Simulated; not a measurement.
Base system: TlCl in the CsCl type structure (space group Pm-3m, No. 221; a = 3.900 Å). Axes: x, y, z lie along the cube axes.

Calculations: PBE (PAW; 420 eV plane waves; spin-orbit coupling left out).

The change: an isotropic linear strain of +3.00 %; the atoms relax in the strained cell.

Predict the stress tensor and what it implies for the stiffness.

Stress of the strained cell less that of the base (GPa, compression positive):
```
  -1.56    0.00    0.00
   0.00   -1.56    0.00
   0.00    0.00   -1.56
```

Then B = −ΔP/(ΔV/V₀) with ΔV/V₀ = 0.0927 gives secant stiffness values (nonlinear terms included at this strain): B ≈ 17 GPa.

As a check, the harmonic strain energy −½ V₀ Δσ:ε is 13 meV/atom; the computed energy rise is 15 meV/atom.

Whether these cells are dynamically stable was not tested.
